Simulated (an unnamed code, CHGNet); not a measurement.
# How the equilibrium volume per atom of α-phase Li3N moves with the method

No measured value is used here.

```csv
level (code),value (Å³/atom)
CHGNet-r²SCAN,10.96
LDA (unnamed code),10.29
PBE (unnamed code),11.05
PBEsol (unnamed code),10.83
PBE-D3(BJ) (unnamed code),10.33
PBE-D4 (unnamed code),10.82
rVV10 (unnamed code),10.99
r²SCAN (unnamed code),10.88
r²SCAN-D4 (unnamed code),10.79
r²SCAN+rVV10 (unnamed code),10.83
HSE06 (unnamed code),10.74
```

Cutoffs and k meshes differ between the levels. The unnamed code's density-functional and Hartree–Fock values are scalar-relativistic unless marked +SOC, with PAW data made under PBE.

Machine-learned potentials (CHGNet-r²SCAN) are trained on DFT data: a solid inside that data is no test of them.

The unnamed code is a quantum-chemistry and plane-wave program.
